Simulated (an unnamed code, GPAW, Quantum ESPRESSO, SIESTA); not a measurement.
ZnF2 (P1, 6 atoms in the cell) computed with different codes at matched settings

Self-consistent single point, at a second geometry (atoms moved at random). First geometry:

```
ZnF2
1.0
    4.70000     0.00000     0.00000
    0.00000     4.70000     0.00000
    0.00000     0.00000     3.13000
Zn F
2 4
Direct
  0.00000   0.00000   0.00000
  0.50000   0.50000   0.50000
  0.30300   0.30300   0.00000
  0.80300   0.19700   0.50000
  0.19700   0.80300   0.50000
  0.69700   0.69700   0.00000
```

Second geometry:
```
ZnF2
1.0
    4.70000     0.00000     0.00000
    0.00000     4.70000     0.00000
    0.00000     0.00000     3.13000
Zn F
2 4
Direct
  0.99116   0.99732   0.99197
  0.49335   0.49788   0.50585
  0.30354   0.29961   0.01316
  0.80643   0.19640   0.51368
  0.20474   0.80980   0.48865
  0.70078   0.69900   0.98669
```

Shared settings, as the unnamed code writes them: kpoints.mp_grid.grid = 5 5 7; scf.occupations.method = fermi_dirac; scf.occupations.width = 0.01 eV. Potentials and cutoffs stand in the table.

| code | model | ΔF from the first geometry (meV/atom) | pressure (GPa) | largest force (eV/Å) | gap on the mesh (eV) | cutoff |
|---|---|---|---|---|---|---|
| SIESTA | GGA PBE, numerical atomic orbitals DZP, PseudoDojo PBE standard norm-conserving potentials (rewritten from UPF to PSML) | 7.1 | 5.01 | 0.620 | 4.244 | grid 300 Ry |
| unnamed code | PBE, default PAW files | 6.7 | 5.79 | 0.556 | 3.539 | 420 eV |
| GPAW | PBE, GPAW PAW datasets PBE (gpaw-data 1.0.1) | 7.0 | – | 0.586 | 3.485 | 950 eV |
| Quantum ESPRESSO | PBE, PseudoDojo standard norm-conserving (PBE) pseudopotentials | 6.6 | 5.94 | 0.549 | 3.682 | 85 Ry |

Size of the force on each atom (eV/Å): Sizes of forces hide their directions.

| code | Zn1 | Zn2 | F3 | F4 | F5 | F6 |
|---|---|---|---|---|---|---|
| SIESTA | 0.620 | 0.172 | 0.134 | 0.601 | 0.076 | 0.561 |
| unnamed code | 0.556 | 0.175 | 0.121 | 0.529 | 0.093 | 0.489 |
| GPAW | 0.586 | 0.189 | 0.126 | 0.548 | 0.095 | 0.517 |
| Quantum ESPRESSO | 0.549 | 0.172 | 0.123 | 0.514 | 0.098 | 0.489 |

A dash marks a value that a program does not give, or that is left out as unsure.

Gaps are read on the mesh.

The spread over the programs that give each value: ΔF from the first geometry within 0.5 meV/atom; pressure within 0.93 GPa; largest force within 0.071 eV/Å; gap on the mesh within 0.759 eV.

SIESTA uses small atom-centred bases, whose incompleteness enters pressures, forces and empty levels differently from a plane-wave cutoff. The unnamed code's pressure is given at a fixed set of plane waves, as the other plane-wave codes print theirs; with its correction for the finite basis it is 6.64 GPa (the shift of 0.84 GPa shows how far the cutoff is from converged). The pressure of GPAW is left out: its cutoff lies under the one at which its stress was checked. In the gap, SIESTA (by 0.705) and Quantum ESPRESSO (by 0.143) lie more than 0.12 eV from the median of the plane-wave programs.

The starting cell has typed, rounded lattice constants, without a prior relaxation at this level. For this run, on top of that: atoms moved at random.

Left out of this page: CP2K (unsound by tests on forces, stress, charge or solver warnings).

Keys are those of the unnamed code.
